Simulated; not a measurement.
## PbO: response to strain

Consider PbO (space group P4/nmm, No. 129; a = 4.034 Å, c = 4.994 Å; layered, stacked along the Cartesian z axis). Axes: x, y, z lie along a, b, c of the conventional cell.

Strains are applied to the cell and any free atomic positions relax.

Level of theory: PBE-D3(BJ)/PAW, without spin-orbit coupling.

Notes on the quantities. band gap: an upper bound: an edge found on the path is not a true extremum; the base alone; pressure: mean of the normal stresses, compression positive; energy relative to the base: free energy F.

```tsv
variant	band gap	pressure	largest internal atomic displacement	energy relative to the base
base	1.27 eV	0.1 kbar	–	0 meV/atom
uniaxial strain ε_xx = +0.60 %	1.30 eV	-2.8 kbar	–	+0.1 meV/atom
uniaxial strain ε_xx = +1.20 %	1.33 eV	-5.6 kbar	0.014 Å	+0.6 meV/atom
uniaxial strain ε_xx = +1.80 %	1.36 eV	(withheld)	0.020 Å	+1.3 meV/atom
uniaxial strain ε_xx = +2.40 %	1.39 eV	-10.6 kbar	0.026 Å	(withheld)
uniaxial strain ε_xx = +3.00 %	1.41 eV	-13.1 kbar	(withheld)	+3.5 meV/atom
```

### Question
Complete the table.

### Answer

- uniaxial strain ε_xx = +1.80 %, pressure: -8.2 kbar
- uniaxial strain ε_xx = +2.40 %, energy relative to the base: +2.2 meV/atom
- uniaxial strain ε_xx = +3.00 %, largest internal atomic displacement: 0.032 Å

Spin-orbit coupling, missing from the scalar runs, can matter with Pb. No phonon test of stability was made. The program warned that a D3 coordination switch lies within reach, so dispersion energies are less smooth here.
